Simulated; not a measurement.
Ti2N (I4_1/amd): band-structure transport figures

Given:

```yaml
crystal:
  lattice:
    - [-2.05296, 2.05296, 4.38762]
    - [2.05296, -2.05296, 4.38762]
    - [2.05296, 2.05296, -4.38762]
  atoms:
    - { symbol: Ti, position: [0.98131, 0.48131, 0.50000] }
    - { symbol: Ti, position: [0.23131, 0.23131, 0.00000] }
    - { symbol: Ti, position: [0.76869, 0.76869, 0.00000] }
    - { symbol: Ti, position: [0.51869, 0.01869, 0.50000] }
    - { symbol: N, position: [0.75000, 0.25000, 0.50000] }
    - { symbol: N, position: [0.00000, 0.00000, 0.00000] }
```

Level of theory: PBEsol, rigid bands (plane waves, PAW, scalar-relativistic). How the cell was made: cell and atoms relaxed with PBEsol.

```json
{
 "density of states at the Fermi level": "2.41 states/(eV·cell), both spins",
 "bare Sommerfeld coefficient": "0.95 mJ/(mol of atoms·K²)",
 "drude_plasma_energy": "3.2 (x), 3.2 (y), 2.7 (z) eV",
 "root-mean-square Fermi velocity": "3.3e5 m/s",
 "resistivity times τ": "47 (x), 47 (y), 67 (z) ×10⁻²² Ω·m·s"
}
```

A metal at this level (no band gap); rigid bands, thermally averaged at 300 K, both spins. Spin-orbit coupling is left out. τ is one relaxation time for all states.

Formula and space group known from diffraction (Crystallography Open Database), not checked to be the room-temperature form: Ti2N (I4_1/amd).
